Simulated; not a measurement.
Band offsets of GaN less AlN at a (001) junction, both in the zinc blende type (AlN and GaN held in this type, which need not be the stable form) on the lattice of GaN, plain interfaces, from a 6/6 superlattice relaxed at PBE. Every level ran on that geometry; hybrids on coarser meshes.

Methods: PBE (plane waves to 420 eV, PAW); r2SCAN (plane waves to 500 eV, PAW); HSE06 (plane waves to 420 eV, PAW); HSE06 with spin-orbit coupling (plane waves to 420 eV, PAW). Geometries and values that name no level are of the first. Values not marked SOC have no spin–orbit coupling; PBE gaps are too small against experiment. Its k-point mesh 7×7×1, Fermi–Dirac width 0.01 eV. HSE06 ran on meshes of its own (6×6×5, 5×5×1, 5×5×4); its edges and gaps are taken over the mesh and over extra points off it, mostly where PBE has its edges.

| level | valence offset (eV) | conduction offset (eV) | alignment |
|---|---|---|---|
| PBE | +0.51 | -0.92 | type I |
| r2SCAN | +0.56 | -1.06 | type I |
| HSE06 edges, PBE line-up | ___ | ___ | ___ |
| HSE06 | ___ | ___ | – |
| HSE06+SOC | ___ | ___ | ___ |

Q: Some entries are withheld; supply them.

A: 
- HSE06 edges, PBE line-up, valence offset (eV): +0.61
- HSE06 edges, PBE line-up, conduction offset (eV): -0.80
- HSE06 edges, PBE line-up, alignment: type I
- HSE06, valence offset (eV): +0.57
- HSE06, conduction offset (eV): -0.84
- HSE06+SOC, valence offset (eV): +0.57
- HSE06+SOC, conduction offset (eV): -0.84
- HSE06+SOC, alignment: type I

Against the last row, PBE's valence offset differs by -0.06 eV and its conduction offset by -0.08 eV (PBE less that row).
